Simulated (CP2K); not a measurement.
A relaxation of the atoms of SiS2 (I-42d phase, lowered to C2 by moving one atom; 6 atoms in the cell) with CP2K.

Level of theory: CP2K with LDA (Pade form), GPW, DZVP-MOLOPT-SR-GTH basis, GTH-PADE potentials (GTH_POTENTIALS).

The change in words: one atom moved by 0.15 angstrom; EPS_SCF: 1e-06 → 1e-07; EXTRAPOLATION: default → USE_GUESS; MAX_FORCE: default → 0.0004; RMS_FORCE: set to 0.0003. Reference geometry:
```yaml
crystal:
  lattice:
    - [5.88263, 0.00000, 0.00000]
    - [0.57636, 5.85433, 0.00000]
    - [-3.22950, -2.92717, 3.95062]
  atoms:
    - { symbol: Si, position: [0.75000, 0.25000, 0.50000] }
    - { symbol: Si, position: [0.00000, 0.00000, 0.00000] }
    - { symbol: S, position: [0.09201, 0.12500, 0.46701] }
    - { symbol: S, position: [0.87500, 0.34201, 0.96701] }
    - { symbol: S, position: [0.65799, 0.62500, 0.53299] }
    - { symbol: S, position: [0.37500, 0.90799, 0.03299] }
```

Reference input (self-consistent single point, DFT LDA (Pade form), GPW, DZVP-MOLOPT-SR-GTH basis, GTH-PADE potentials (GTH_POTENTIALS)): CUTOFF = 400 Ry; REL_CUTOFF = 50 Ry; SMEAR/METHOD = FERMI_DIRAC; ELECTRONIC_TEMPERATURE = 580.23 K; KPOINTS/SCHEME = MONKHORST-PACK 3 3 3; XC_FUNCTIONAL = PADE; Si/BASIS_SET = DZVP-MOLOPT-SR-GTH; Si/POTENTIAL = GTH-PADE-q4; S/BASIS_SET = DZVP-MOLOPT-SR-GTH; S/POTENTIAL = GTH-PADE-q6; METHOD = GPW; EPS_DEFAULT = 1e-10. This run's input differs from it in these lines:

```diff
@@ -2,3 +2,3 @@
   PROJECT calc
-  RUN_TYPE ENERGY_FORCE
+  RUN_TYPE GEO_OPT
   PRINT_LEVEL LOW
@@ -14,2 +14,3 @@
       EPS_DEFAULT 1E-10
+      EXTRAPOLATION USE_GUESS
     &END QS
@@ -22,3 +23,3 @@
       SCF_GUESS ATOMIC
-      EPS_SCF 1E-6
+      EPS_SCF 1E-7
       MAX_SCF 100
@@ -69,3 +70,3 @@
       SCALED
-      Si       0.75000000     0.25000000     0.50000000
+      Si       0.76720700     0.26720700     0.50000000
       Si       0.00000000     0.00000000     0.00000000
@@ -92,2 +93,18 @@
 &END FORCE_EVAL
+&MOTION
+  &GEO_OPT
+    OPTIMIZER BFGS
+    MAX_ITER 60
+    MAX_FORCE 4E-4
+    RMS_FORCE 3E-4
+  &END GEO_OPT
+  &PRINT
+    &CELL ON
+    &END CELL
+    &RESTART OFF
+    &END RESTART
+    &RESTART_HISTORY OFF
+    &END RESTART_HISTORY
+  &END PRINT
+&END MOTION
```

Output (repeated stretches shortened):

```
 SCF WAVEFUNCTION OPTIMIZATION

  Step     Update method      Time    Convergence         Total energy    Change
     1 NoMix/Diag. 0.20E+00      -     1.13609360       -49.1707816310 -4.92E+01
     2 Broy./Diag. 0.20E+00      -     0.02133589       -48.7900161147  3.81E-01
     3 Broy./Diag. 0.20E+00      -     0.12038391       -48.8087821174 -1.88E-02
     4 Broy./Diag. 0.20E+00      -     0.00357372       -49.1948820249 -3.86E-01
     5 Broy./Diag. 0.20E+00      -     0.00805903       -49.0512438569  1.44E-01
     6 Broy./Diag. 0.20E+00      -     0.00207203       -49.0003488838  5.09E-02
   [... 11 lines left out ...]
    18 Broy./Diag. 0.20E+00      -     0.00000097       -48.9807517574  2.07E-06
    19 Broy./Diag. 0.20E+00      -     0.00000057       -48.9807447562  7.00E-06
    20 Broy./Diag. 0.20E+00      -     0.00000058       -48.9807445449  2.11E-07
    21 Broy./Diag. 0.20E+00      -     0.00000007       -48.9807472909 -2.75E-06
  *** SCF run converged in    21 steps ***

  Overlap energy of the core charge distribution:               0.00000000207588
  Self energy of the core charge distribution:               -117.23419917875458
  Core Hamiltonian energy:                                     25.84291180373637
  Hartree energy:                                              53.74782589419251
  Exchange-correlation energy:                                -11.33728581214770
  Electronic entropic energy:                                  -0.00000000000034
  Fermi energy:                                                 0.13144460389759

  Total energy:                                               -48.98074729089785
  Total energy (extrapolated to T->0):                        -48.98074729089768

   [... lines left out ...]
  Fermi energy:                                                 0.13275684938029
  Total energy:                                               -48.98583333158213
  Fermi energy:                                                 0.13225087960537
  Total energy:                                               -48.98650960904712
 ***                    GEOMETRY OPTIMIZATION COMPLETED                      ***
   [... lines left out ...]
  Electronic entropic energy:                                  -0.00000000000003
  Fermi energy:                                                 0.13225087960537

  Total energy:                                               -48.98650960904712
  Total energy (extrapolated to T->0):                        -48.98650960904710

 ENERGY| Total FORCE_EVAL ( QS ) energy [hartree]            -48.986509609047118
```

The run converged. 

Summary of the result:
* **Free energy E − TS**: -1332.9908 eV
* **Top of the valence band (on the code's own zero)**: 2.24 eV
* **Gap on the k-point mesh**: 3.11 eV
* **Pressure**: -2.57 GPa
* **Largest force (vector length)**: 0.004 eV/Å
* **Relaxation steps**: 7

The starting cell comes from a database of computed structures (which also holds hypothetical and non-ambient phases and stackings), without a prior relaxation at this level. Its lattice was rescaled by up to half a per cent. For this run, on top of that: one atom moved by 0.15 angstrom. Values carry the incompleteness of an atom-centred basis.

Cost on one core of a shared machine: roughly 3 min.
